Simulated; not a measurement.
**InCuS2: point defects**

The parent structure is an 8-atom supercell of InCuS₂ in the chalcopyrite structure (space group I-42d, No. 122; a = 5.483 Å, c = 11.044 Å) at its relaxed geometry.

One neutral defect a cell, atoms relaxed at fixed cell.

Method: DFT with PBEsol, PAW potentials and a 420 eV plane-wave cutoff, no spin-orbit coupling.

| variant | largest displacement of a host atom from its site in the perfect cell | pressure |
|---|---|---|
| perfect supercell | – | 0.0 GPa |
| In on a Cu site (antisite), symmetric start | 0.18 Å | 14.3 GPa |
| In on a S site (antisite) | 0.67 Å | 4.1 GPa |
| Cu on a In site (antisite) | ? | ? |
| S on a In site (antisite) | 0.23 Å | -1.0 GPa |
| Co on a Cu site, symmetric start | 0.08 Å | -0.6 GPa |

**Question.** Complete the table.

**Answer.** 
- Cu on a In site (antisite), largest displacement of a host atom from its site in the perfect cell: 0.16 Å
- Cu on a In site (antisite), pressure: -7.0 GPa

The magnetic state is the one reached from the starting moments; the real material's order can differ, and small cells can't hold many antiferromagnetic ones. The cell is small, so the values are those of an ordered compound at a high defect concentration; dilute-limit values will differ. A case with no gap was solved on a k-mesh chosen for an insulator, which is coarse for it. Defects with a symmetric start kept the site's symmetry and may sit on a saddle; the others started slightly shaken. Spin-polarised in the final run: Co on a Cu site; the other runs are not.
